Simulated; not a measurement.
Response to strain in AlP

The parent structure is AlP in the zinc blende structure (space group F-43m, No. 216).

```yaml
crystal:
  lattice:
    - [0.00000, 2.73931, 2.73931]
    - [2.73931, 0.00000, 2.73931]
    - [2.73931, 2.73931, 0.00000]
  atoms:
    - { symbol: P, position: [0.25000, 0.25000, 0.25000] }
    - { symbol: Al, position: [0.00000, 0.00000, 0.00000] }
```

Cartesian axes are those of the cell as printed.

Strains are applied to the cell and any free atomic positions relax; under biaxial strain the out-of-plane vector relaxes too; under stress the whole cell relaxes.

All numbers come from r2SCAN (PAW; 500 eV plane waves; no spin-orbit coupling).

Notes on the quantities. energy relative to the base: free energy F.

```json
[
 {"case": "base", "shortest interatomic distance": "2.372 Å", "energy relative to the base": "0 meV/atom"},
 {"case": "biaxial strain −2.27 %, plane normal [001], relaxed out of plane", "shortest interatomic distance": "2.354 Å", "energy relative to the base": "+9.6 meV/atom"},
 {"case": "biaxial strain −2.45 %, plane normal [111], relaxed out of plane", "shortest interatomic distance": "2.337 Å", "energy relative to the base": "+16 meV/atom"},
 {"case": "biaxial strain −0.96 %, plane normal [111], relaxed out of plane", "shortest interatomic distance": "2.358 Å", "energy relative to the base": "+2.4 meV/atom"},
 {"case": "isotropic strain +1.41 %", "shortest interatomic distance": "2.406 Å", "energy relative to the base": "+10 meV/atom"},
 {"case": "uniaxial strain ε_xx = −5.34 %", "shortest interatomic distance": "2.331 Å", "energy relative to the base": "+26 meV/atom"},
 {"case": "uniaxial strain ε_yy = −2.10 %", "shortest interatomic distance": "2.356 Å", "energy relative to the base": "+3.9 meV/atom"},
 {"case": "uniaxial stress, 2 GPa tension along z", "shortest interatomic distance": "2.378 Å", "energy relative to the base": "+2.6 meV/atom"},
 {"case": "tensor shear ε_xz = +1.71 %", "shortest interatomic distance": "2.361 Å", "energy relative to the base": "+5.0 meV/atom"}
]
```

Beyond what the load breaks, stability against distortions was not tested.
